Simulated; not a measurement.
Start of a relaxation of ZrO2 (polar orthorhombic (Pca2_1) start, 96-atom cell) (held in this type by symmetry, stable or not):

```yaml
crystal:
  lattice:
    - [10.64000, 0.00000, 0.00000]
    - [0.00000, 10.20000, 0.00000]
    - [0.00000, 0.00000, 10.26000]
  atoms:
    - { symbol: Zr, position: [0.26600, 0.36650, 0.12900] }
    - { symbol: Zr, position: [0.26600, 0.36650, 0.62900] }
    - { symbol: Zr, position: [0.26600, 0.86650, 0.12900] }
    - { symbol: Zr, position: [0.26600, 0.86650, 0.62900] }
    - { symbol: Zr, position: [0.76600, 0.36650, 0.12900] }
    - { symbol: Zr, position: [0.76600, 0.36650, 0.62900] }
    - { symbol: Zr, position: [0.76600, 0.86650, 0.12900] }
    - { symbol: Zr, position: [0.76600, 0.86650, 0.62900] }
    - { symbol: Zr, position: [0.48400, 0.36650, 0.37900] }
    - { symbol: Zr, position: [0.48400, 0.36650, 0.87900] }
    - { symbol: Zr, position: [0.48400, 0.86650, 0.37900] }
    - { symbol: Zr, position: [0.48400, 0.86650, 0.87900] }
    - { symbol: Zr, position: [0.98400, 0.36650, 0.37900] }
    - { symbol: Zr, position: [0.98400, 0.36650, 0.87900] }
    - { symbol: Zr, position: [0.98400, 0.86650, 0.37900] }
    - { symbol: Zr, position: [0.98400, 0.86650, 0.87900] }
    - { symbol: Zr, position: [0.23400, 0.13350, 0.37900] }
    - { symbol: Zr, position: [0.23400, 0.13350, 0.87900] }
    - { symbol: Zr, position: [0.23400, 0.63350, 0.37900] }
    - { symbol: Zr, position: [0.23400, 0.63350, 0.87900] }
    - { symbol: Zr, position: [0.73400, 0.13350, 0.37900] }
    - { symbol: Zr, position: [0.73400, 0.13350, 0.87900] }
    - { symbol: Zr, position: [0.73400, 0.63350, 0.37900] }
    - { symbol: Zr, position: [0.73400, 0.63350, 0.87900] }
    - { symbol: Zr, position: [0.01600, 0.13350, 0.12900] }
    - { symbol: Zr, position: [0.01600, 0.13350, 0.62900] }
    - { symbol: Zr, position: [0.01600, 0.63350, 0.12900] }
    - { symbol: Zr, position: [0.01600, 0.63350, 0.62900] }
    - { symbol: Zr, position: [0.51600, 0.13350, 0.12900] }
    - { symbol: Zr, position: [0.51600, 0.13350, 0.62900] }
    - { symbol: Zr, position: [0.51600, 0.63350, 0.12900] }
    - { symbol: Zr, position: [0.51600, 0.63350, 0.62900] }
    - { symbol: O, position: [0.43400, 0.46350, 0.06300] }
    - { symbol: O, position: [0.43400, 0.46350, 0.56300] }
    - { symbol: O, position: [0.43400, 0.96350, 0.06300] }
    - { symbol: O, position: [0.43400, 0.96350, 0.56300] }
    - { symbol: O, position: [0.93400, 0.46350, 0.06300] }
    - { symbol: O, position: [0.93400, 0.46350, 0.56300] }
    - { symbol: O, position: [0.93400, 0.96350, 0.06300] }
    - { symbol: O, position: [0.93400, 0.96350, 0.56300] }
    - { symbol: O, position: [0.31600, 0.46350, 0.31300] }
    - { symbol: O, position: [0.31600, 0.46350, 0.81300] }
    - { symbol: O, position: [0.31600, 0.96350, 0.31300] }
    - { symbol: O, position: [0.31600, 0.96350, 0.81300] }
    - { symbol: O, position: [0.81600, 0.46350, 0.31300] }
    - { symbol: O, position: [0.81600, 0.46350, 0.81300] }
    - { symbol: O, position: [0.81600, 0.96350, 0.31300] }
    - { symbol: O, position: [0.81600, 0.96350, 0.81300] }
    - { symbol: O, position: [0.06600, 0.03650, 0.31300] }
    - { symbol: O, position: [0.06600, 0.03650, 0.81300] }
    - { symbol: O, position: [0.06600, 0.53650, 0.31300] }
    - { symbol: O, position: [0.06600, 0.53650, 0.81300] }
    - { symbol: O, position: [0.56600, 0.03650, 0.31300] }
    - { symbol: O, position: [0.56600, 0.03650, 0.81300] }
    - { symbol: O, position: [0.56600, 0.53650, 0.31300] }
    - { symbol: O, position: [0.56600, 0.53650, 0.81300] }
    - { symbol: O, position: [0.18400, 0.03650, 0.06300] }
    - { symbol: O, position: [0.18400, 0.03650, 0.56300] }
    - { symbol: O, position: [0.18400, 0.53650, 0.06300] }
    - { symbol: O, position: [0.18400, 0.53650, 0.56300] }
    - { symbol: O, position: [0.68400, 0.03650, 0.06300] }
    - { symbol: O, position: [0.68400, 0.03650, 0.56300] }
    - { symbol: O, position: [0.68400, 0.53650, 0.06300] }
    - { symbol: O, position: [0.68400, 0.53650, 0.56300] }
    - { symbol: O, position: [0.11800, 0.26850, 0.25000] }
    - { symbol: O, position: [0.11800, 0.26850, 0.75000] }
    - { symbol: O, position: [0.11800, 0.76850, 0.25000] }
    - { symbol: O, position: [0.11800, 0.76850, 0.75000] }
    - { symbol: O, position: [0.61800, 0.26850, 0.25000] }
    - { symbol: O, position: [0.61800, 0.26850, 0.75000] }
    - { symbol: O, position: [0.61800, 0.76850, 0.25000] }
    - { symbol: O, position: [0.61800, 0.76850, 0.75000] }
    - { symbol: O, position: [0.13200, 0.26850, 0.00000] }
    - { symbol: O, position: [0.13200, 0.26850, 0.50000] }
    - { symbol: O, position: [0.13200, 0.76850, 0.00000] }
    - { symbol: O, position: [0.13200, 0.76850, 0.50000] }
    - { symbol: O, position: [0.63200, 0.26850, 0.00000] }
    - { symbol: O, position: [0.63200, 0.26850, 0.50000] }
    - { symbol: O, position: [0.63200, 0.76850, 0.00000] }
    - { symbol: O, position: [0.63200, 0.76850, 0.50000] }
    - { symbol: O, position: [0.38200, 0.23150, 0.00000] }
    - { symbol: O, position: [0.38200, 0.23150, 0.50000] }
    - { symbol: O, position: [0.38200, 0.73150, 0.00000] }
    - { symbol: O, position: [0.38200, 0.73150, 0.50000] }
    - { symbol: O, position: [0.88200, 0.23150, 0.00000] }
    - { symbol: O, position: [0.88200, 0.23150, 0.50000] }
    - { symbol: O, position: [0.88200, 0.73150, 0.00000] }
    - { symbol: O, position: [0.88200, 0.73150, 0.50000] }
    - { symbol: O, position: [0.36800, 0.23150, 0.25000] }
    - { symbol: O, position: [0.36800, 0.23150, 0.75000] }
    - { symbol: O, position: [0.36800, 0.73150, 0.25000] }
    - { symbol: O, position: [0.36800, 0.73150, 0.75000] }
    - { symbol: O, position: [0.86800, 0.23150, 0.25000] }
    - { symbol: O, position: [0.86800, 0.23150, 0.75000] }
    - { symbol: O, position: [0.86800, 0.73150, 0.25000] }
    - { symbol: O, position: [0.86800, 0.73150, 0.75000] }
```

Computed with PBE (plane waves to 420 eV, PAW). Scalar-relativistic, without spin–orbit coupling. Its k-point mesh 2×2×2, Fermi–Dirac width 0.01 eV.

Held fixed: nothing of the cell; free forces relaxed under 0.03 eV/Å.

### Question
What does it relax into, and how much energy is released?

### Answer
The energy falls by 2.627 eV, and the end has space group Pca2_1, which the start had and the run cannot lower.

```yaml
crystal:
  lattice:
    - [10.64801, 0.00000, 0.00000]
    - [0.00000, 10.19648, 0.00000]
    - [0.00000, 0.00000, 10.25474]
  atoms:
    - { symbol: Zr, position: [0.26532, 0.36711, 0.12955] }
    - { symbol: Zr, position: [0.26532, 0.36711, 0.62955] }
    - { symbol: Zr, position: [0.26532, 0.86711, 0.12955] }
    - { symbol: Zr, position: [0.26532, 0.86711, 0.62955] }
    - { symbol: Zr, position: [0.76532, 0.36711, 0.12955] }
    - { symbol: Zr, position: [0.76532, 0.36711, 0.62955] }
    - { symbol: Zr, position: [0.76532, 0.86711, 0.12955] }
    - { symbol: Zr, position: [0.76532, 0.86711, 0.62955] }
    - { symbol: Zr, position: [0.48468, 0.36711, 0.37955] }
    - { symbol: Zr, position: [0.48468, 0.36711, 0.87955] }
    - { symbol: Zr, position: [0.48468, 0.86711, 0.37955] }
    - { symbol: Zr, position: [0.48468, 0.86711, 0.87955] }
    - { symbol: Zr, position: [0.98468, 0.36711, 0.37955] }
    - { symbol: Zr, position: [0.98468, 0.36711, 0.87955] }
    - { symbol: Zr, position: [0.98468, 0.86711, 0.37955] }
    - { symbol: Zr, position: [0.98468, 0.86711, 0.87955] }
    - { symbol: Zr, position: [0.23468, 0.13289, 0.37955] }
    - { symbol: Zr, position: [0.23468, 0.13289, 0.87955] }
    - { symbol: Zr, position: [0.23468, 0.63289, 0.37955] }
    - { symbol: Zr, position: [0.23468, 0.63289, 0.87955] }
    - { symbol: Zr, position: [0.73468, 0.13289, 0.37955] }
    - { symbol: Zr, position: [0.73468, 0.13289, 0.87955] }
    - { symbol: Zr, position: [0.73468, 0.63289, 0.37955] }
    - { symbol: Zr, position: [0.73468, 0.63289, 0.87955] }
    - { symbol: Zr, position: [0.01532, 0.13289, 0.12955] }
    - { symbol: Zr, position: [0.01532, 0.13289, 0.62955] }
    - { symbol: Zr, position: [0.01532, 0.63289, 0.12955] }
    - { symbol: Zr, position: [0.01532, 0.63289, 0.62955] }
    - { symbol: Zr, position: [0.51532, 0.13289, 0.12955] }
    - { symbol: Zr, position: [0.51532, 0.13289, 0.62955] }
    - { symbol: Zr, position: [0.51532, 0.63289, 0.12955] }
    - { symbol: Zr, position: [0.51532, 0.63289, 0.62955] }
    - { symbol: O, position: [0.43243, 0.46731, 0.05718] }
    - { symbol: O, position: [0.43243, 0.46731, 0.55718] }
    - { symbol: O, position: [0.43243, 0.96731, 0.05718] }
    - { symbol: O, position: [0.43243, 0.96731, 0.55718] }
    - { symbol: O, position: [0.93243, 0.46731, 0.05718] }
    - { symbol: O, position: [0.93243, 0.46731, 0.55718] }
    - { symbol: O, position: [0.93243, 0.96731, 0.05718] }
    - { symbol: O, position: [0.93243, 0.96731, 0.55718] }
    - { symbol: O, position: [0.31757, 0.46731, 0.30718] }
    - { symbol: O, position: [0.31757, 0.46731, 0.80718] }
    - { symbol: O, position: [0.31757, 0.96731, 0.30718] }
    - { symbol: O, position: [0.31757, 0.96731, 0.80718] }
    - { symbol: O, position: [0.81757, 0.46731, 0.30718] }
    - { symbol: O, position: [0.81757, 0.46731, 0.80718] }
    - { symbol: O, position: [0.81757, 0.96731, 0.30718] }
    - { symbol: O, position: [0.81757, 0.96731, 0.80718] }
    - { symbol: O, position: [0.06757, 0.03269, 0.30718] }
    - { symbol: O, position: [0.06757, 0.03269, 0.80718] }
    - { symbol: O, position: [0.06757, 0.53269, 0.30718] }
    - { symbol: O, position: [0.06757, 0.53269, 0.80718] }
    - { symbol: O, position: [0.56757, 0.03269, 0.30718] }
    - { symbol: O, position: [0.56757, 0.03269, 0.80718] }
    - { symbol: O, position: [0.56757, 0.53269, 0.30718] }
    - { symbol: O, position: [0.56757, 0.53269, 0.80718] }
    - { symbol: O, position: [0.18243, 0.03269, 0.05718] }
    - { symbol: O, position: [0.18243, 0.03269, 0.55718] }
    - { symbol: O, position: [0.18243, 0.53269, 0.05718] }
    - { symbol: O, position: [0.18243, 0.53269, 0.55718] }
    - { symbol: O, position: [0.68243, 0.03269, 0.05718] }
    - { symbol: O, position: [0.68243, 0.03269, 0.55718] }
    - { symbol: O, position: [0.68243, 0.53269, 0.05718] }
    - { symbol: O, position: [0.68243, 0.53269, 0.55718] }
    - { symbol: O, position: [0.13695, 0.26734, 0.25527] }
    - { symbol: O, position: [0.13695, 0.26734, 0.75527] }
    - { symbol: O, position: [0.13695, 0.76734, 0.25527] }
    - { symbol: O, position: [0.13695, 0.76734, 0.75527] }
    - { symbol: O, position: [0.63695, 0.26734, 0.25527] }
    - { symbol: O, position: [0.63695, 0.26734, 0.75527] }
    - { symbol: O, position: [0.63695, 0.76734, 0.25527] }
    - { symbol: O, position: [0.63695, 0.76734, 0.75527] }
    - { symbol: O, position: [0.11305, 0.26734, 0.00527] }
    - { symbol: O, position: [0.11305, 0.26734, 0.50527] }
    - { symbol: O, position: [0.11305, 0.76734, 0.00527] }
    - { symbol: O, position: [0.11305, 0.76734, 0.50527] }
    - { symbol: O, position: [0.61305, 0.26734, 0.00527] }
    - { symbol: O, position: [0.61305, 0.26734, 0.50527] }
    - { symbol: O, position: [0.61305, 0.76734, 0.00527] }
    - { symbol: O, position: [0.61305, 0.76734, 0.50527] }
    - { symbol: O, position: [0.36305, 0.23266, 0.00527] }
    - { symbol: O, position: [0.36305, 0.23266, 0.50527] }
    - { symbol: O, position: [0.36305, 0.73266, 0.00527] }
    - { symbol: O, position: [0.36305, 0.73266, 0.50527] }
    - { symbol: O, position: [0.86305, 0.23266, 0.00527] }
    - { symbol: O, position: [0.86305, 0.23266, 0.50527] }
    - { symbol: O, position: [0.86305, 0.73266, 0.00527] }
    - { symbol: O, position: [0.86305, 0.73266, 0.50527] }
    - { symbol: O, position: [0.38695, 0.23266, 0.25527] }
    - { symbol: O, position: [0.38695, 0.23266, 0.75527] }
    - { symbol: O, position: [0.38695, 0.73266, 0.25527] }
    - { symbol: O, position: [0.38695, 0.73266, 0.75527] }
    - { symbol: O, position: [0.88695, 0.23266, 0.25527] }
    - { symbol: O, position: [0.88695, 0.23266, 0.75527] }
    - { symbol: O, position: [0.88695, 0.73266, 0.25527] }
    - { symbol: O, position: [0.88695, 0.73266, 0.75527] }
```
